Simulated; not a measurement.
Base system: Mg$_{2}$Si (space group Fm-3m, No. 225; a = 6.325 Å).

One thing is altered: Re takes the place of Si on all its sites, then cell and atoms are relaxed.

Levels (PAW, earlier PAW set): PBEsol (420 eV, spin-orbit coupling left out); PBEsol+SOC (420 eV, with spin-orbit coupling).

The geometry is relaxed with PBEsol.

* **PBEsol pressure**: 0.0 GPa

**Question.** Predict the pressure from PBEsol+SOC.

**Answer.** The pressure goes from zero to 0.6 GPa.

Single points use the geometry relaxed with PBEsol. The spin-orbit shifts are approximate. Stability against distortions was not tested. As relaxed here, Mg2Re is a hypothetical phase, not in the database extracts checked. The runs without spin-orbit coupling are not spin-polarised. An odd electron count without spin: Mg2Re. Mg2Re has a high density of states at the Fermi level and may be magnetic at this level.
